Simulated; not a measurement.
H on the 1x1 (110) surface of bcc Ta, one in a 1x1 cell, energies for each (7.8 Å²). Energies are against ½ H2(g), without zero-point or thermal terms; each row is named by its start.

Method: PBE (plane waves to 420 eV, PAW).

Slab: 4 Ta atoms (one a layer) plus the H, 6.8 Å thick at the start under the adsorbate (thin: gaps and levels are the slab's own); k 10x10x1, smearing 0.1 eV, dipole-corrected; 2 atoms held, the rest relaxed; each run with such symmetry as its start has, which holds H in place sideways at the top and both bridge sites (their zero drift doesn't show that they are minima); no spin, no spin-orbit, no U, no dispersion correction.

A negative adsorption energy means that the adsorbate is more stable on the surface than in its reference. Heights count from the host atoms within 0.3 Å of the top one.

| starting site | E_ads (eV) | height (Å) | nearest host atom (Å) | bonded to | Δ work function (eV) | lateral drift (Å) |
|---|---|---|---|---|---|---|
| top Ta | 0.45 | 1.80 | Ta 1.80 | Ta | 1.83 | 0.0 |
| hollow Ta-Ta-Ta | -0.96 | 1.04 | Ta 1.97 | 3 Ta | -0.44 | 0.0 |
| bridge Ta-Ta (span 2.9 Å) | -0.65 | 1.29 | Ta 1.93 | 2 Ta | 0.14 | 0.0 |
| bridge Ta-Ta (span 3.3 Å) | -0.70 | 1.05 | Ta 1.97 | 2 Ta (two more much farther off) | -0.71 | 0.0 |
